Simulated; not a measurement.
Consider the formation energy of CoPdO2 (R-3m) from the elements. Reaction: Co (hcp) + Pd (fcc) + O2 (gas) → CoPdO2 (R-3m). A negative value means that the right-hand side lies lower. The value is per atom of the solid.

CoPdO2 (R-3m), 4 atoms in the cell; this is a cell from a database of computed structures that this text hasn't matched to a measured one; metallic (partly filled levels) with PBE; spin state with PBE: no moments, k-point mesh 14×14×14 on the run's own vectors.
```yaml
crystal:
  lattice:
    - [-1.43103, 2.47861, 0.00000]
    - [-2.86206, 0.00000, 0.00000]
    - [-1.43103, 0.82620, 5.94917]
  atoms:
    - { symbol: Co, position: [0.50000, 0.50000, 0.50000] }
    - { symbol: Pd, position: [0.00000, 0.00000, 0.00000] }
    - { symbol: O, position: [0.88716, 0.88716, 0.33853] }
    - { symbol: O, position: [0.11284, 0.11284, 0.66147] }
```

Co (hcp, P6₃/mmc), 2 atoms in the cell; spin state with PBE: parallel moments, net moment 3.2 μB a cell, k-point mesh 30×30×16 on the run's own vectors. Conventional cell: a = 2.4934 Å, b = 2.4934 Å, c = 4.0369 Å, α = 90.00°, β = 90.00°, γ = 120.00°.

Pd (fcc, Fm-3m), 1 atom in the cell, k-point mesh 26×26×26 on the run's own vectors. Conventional cell: a = b = c = 3.9455 Å, α = β = γ = 90.00°.

An isolated O2 molecule (triplet) in a box of 11 × 11 × 13 Å.

Computed with an electronic-structure code (plane waves, PAW), the program's default PAW set, cutoff 420 eV. The structures are at rest with PBE. Neutral cells; Fermi-Dirac smearing of at most 0.10 eV in the solids, energies taken to zero width. A dispersion term (D3(BJ), or D4 for r2SCAN) was computed beside these levels and is taken off wherever the name lacks it. Static lattices, no vibrational contributions. No Hubbard U is applied. Spin states are those reached from the starting moments, not proven ground states.

Problem. What is the computed value (PBE)?

Solution. -0.84 eV/atom, for Co (hcp) + Pd (fcc) + O2 (gas) → CoPdO2 (R-3m).

The program is an electronic-structure code.
